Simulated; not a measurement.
GaP(110) slab, cut from zinc-blende GaP: Ga24P24, 6 atomic planes, area 87 Å², cell height 21.8 Å with vacuum; both faces free, started from the bulk cut, in-plane cell fixed at 1.005 times the relaxed lattice. Method: PBE (plane waves, PAW). Mean temperature 1118 K, 5.8 ps sampled after 2.2 ps of Langevin dynamics; k-points: 2x2x1 mesh shifted by half a step in the plane; no spin polarisation or spin-orbit coupling. So thin a slab has no true bulk in its middle, and the cell admits only reconstructions that fit it.

A denser in-plane k-mesh moves the forces of one frame by 0.02 eV/Å rms. Bonds are counted up to Ga-P 3.00 Å; heights count from the centre of mass.

| plane (from the bottom) | atoms | start height (Å) | mean height (Å) | spread of site heights (Å) | rms motion, normal (Å) | rms motion, in plane (Å) | in-plane shift from the start (Å) | coordination |
|---|---|---|---|---|---|---|---|---|
| 1 | Ga4P4 | -4.89 | -4.80 | 0.32 | 0.18 | 0.26 | 0.21 | 3.0 |
| 2 | Ga4P4 | -2.94 | -2.99 | 0.06 | 0.17 | 0.18 | 0.11 | 4.0 |
| 3 | Ga4P4 | -0.98 | -0.98 | 0.04 | 0.16 | 0.17 | 0.10 | 4.0 |
| 4 | Ga4P4 | 0.98 | 0.98 | 0.04 | 0.16 | 0.20 | 0.10 | 4.0 |
| 5 | Ga4P4 | 2.94 | 2.99 | 0.06 | 0.17 | 0.18 | 0.11 | 4.0 |
| 6 | Ga4P4 | 4.89 | 4.81 | 0.32 | 0.16 | 0.21 | 0.21 | 3.0 |

The two faces are equivalent, so the differences in rms motion between planes 1 and 6 show the sampling noise of so short a run.
